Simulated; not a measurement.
## Worked sum: formation energy of HfO2 (Pbca) from the elements

Subject: the formation energy of HfO2 (Pbca) from the elements. Reaction: Hf (hcp) + O2 (gas) → HfO2 (Pbca). Negative: the products are lower in energy. The value is per atom of the solid.

HfO2 (Pbca), 24 atoms in the cell; this is a cell whose start was taken from, or built on, an entry of a structure database, and that this text hasn't matched to a measured one. Conventional cell: a = 5.1051 Å, b = 10.0932 Å, c = 5.2684 Å, α = β = γ = 90.00°.

The program with PAW potentials; structures come from PBE relaxations, nuclei static, no net charge. The program runs with its default PAW set. Other levels take these structures. The lattices are those relaxed with PBE, so at other levels the solids can be strained, which adds to the spread. Larger cells are relaxed from a start prepared with the learned potential CHGNet, on a coarser mesh till forces fall under 0.03 eV/Å, which some starts already meet. A dispersion term (D3(BJ), or D4 for r2SCAN) was computed beside these levels and is taken off wherever the name lacks it. The runs are scalar-relativistic, without spin-orbit coupling.

Total energies of the cells in eV, at zero smearing width. They compare only within one column; the weights balance every element.

```
cell         atoms  weight         r2SCAN            LDA
-----------  -----  ------  -------------  -------------
HfO2 (Pbca)     24      +1  -135010.99241  -132744.42079
Hf (hcp)         2      −4   -31466.12119   -30953.61851
O2 (gas)         2      −8    -1131.96020    -1104.69203
```

r2SCAN: (-135010.99241) − 4 × (-31466.12119) − 8 × (-1131.96020) = -90.826 eV; dividing by 24 atoms gives -3.78 eV/atom.

LDA: (-132744.42079) − 4 × (-30953.61851) − 8 × (-1104.69203) = -92.410 eV; dividing by 24 atoms gives -3.85 eV/atom.

What follows from the r2SCAN value: A formula unit of HfO2 has 3 atoms, so it forms with -3.7844 × 3 = -11.353 eV, or -1095.4 kJ/mol at 96.485 kJ/mol per eV.
